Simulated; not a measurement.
System: K2PtCl6 (Fm-3m, No. 225, 9 atoms in the cell; start COD 2105524). Method: PBE (PAW).

Numerical settings: plane-wave cutoff 520 eV, 6×6×6 k mesh, Fermi–Dirac smearing 0.01 eV, scalar-relativistic PAW data made under PBE.

Cell (measured lattice):

K2PtCl6 is taken in the cubic space group Fm-3m (No. 225), Pearson symbol cF36. Lattice parameters: a = 9.743 Å, b = 9.743 Å, c = 9.743 Å, α = 90.00°, β = 90.00°, γ = 90.00°. Pt on 4a has 6 Cl at 2.313 Å (octahedral). K on 8c has 12 Cl at 3.447 Å (cuboctahedral). Cl on 24e sees 1 Pt at 2.313 Å and 4 K at 3.447 Å (square pyramidal). (Neighbours: up to the widest gap in distance over summed covalent radii, below 1.35, at either atom; cation-cation and far metal-metal contacts left out.)
(The calculation used a cell of 9 atoms; values per cell refer to that cell.)

**Question.** Estimate the band gap and Γ–Γ gap that the calculation returns.

**Answer.** 
- band gap: 1.80 eV
- Γ–Γ gap: 3.06 eV

Note: the file's cell can be that of a phase stable at another temperature; cell and atoms aren't relaxed at this level (largest force component 0.39 eV/Å, pressure 2.4 GPa).

Spin–orbit coupling is not included.

The computed numbers hold no vibrational or temperature effects.

The program is a first-principles code.
